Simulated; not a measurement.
(AlN)4/(ZnO)4 wurtzite (10-10) superlattice on ZnO -1.0%, space group Pmc2_1.

```xyz
32
Lattice="3.2467 0.0000 0.0000 0.0000 5.2409 0.0000 0.0000 0.0000 22.0323" Properties=species:S:1:pos:R:3 pbc="T T T"
Al     0.0000    -0.0325     0.0024
N      0.0000     1.8835     0.0776
Al     1.6233     2.5499     0.8599
N      1.6233     4.5201     0.8012
Al     1.6233    -0.0682     2.6219
N      1.6233     1.9023     2.6705
Al     0.0000     2.5479     3.5064
N      0.0000     4.5224     3.4614
Al     0.0000    -0.0726     5.2699
N      0.0000     1.9020     5.3148
Al     1.6233     2.5523     6.1544
N      1.6233     4.5227     6.1058
Al     1.6233    -0.0705     7.9164
N      1.6233     1.8996     7.9750
Al     0.0000     2.5879     8.7739
N      0.0000     4.5039     8.6987
Zn     0.0000    -0.0312    10.5538
O      0.0000     2.0596    10.5371
Zn     1.6233     2.6825    11.5673
O      1.6233     4.6835    11.6223
Zn     1.6233     0.0626    13.4968
O      1.6233     2.0674    13.4498
Zn     0.0000     2.6896    14.4370
O      0.0000     4.6886    14.4824
Zn     0.0000     0.0692    16.3715
O      0.0000     2.0682    16.3262
Zn     1.6233     2.6831    17.3118
O      1.6233     4.6878    17.3588
Zn     1.6233     0.0621    19.2413
O      1.6233     2.0631    19.1863
Zn     0.0000     2.5892    20.2548
O      0.0000     4.6800    20.2715
```

The numbers are results of PBE (plane waves to 420 eV, PAW), not measurements. No spin–orbit coupling; PBE gaps are too small against experiment. Its k-point mesh 7×5×1, Fermi–Dirac width 0.01 eV.

Question: List the levels next to the gap at Γ of this cell's own (folded) zone, from the top of the valence band (the table ends after a fixed count of bands, which can cut a degenerate set).

Answer: 
```csv
band,E − E_v (eV)
v4,-0.176
v3,-0.089
v2,-0.085
v1,0.000
c1,1.359
c2,2.515
c3,3.323
c4,4.526
```
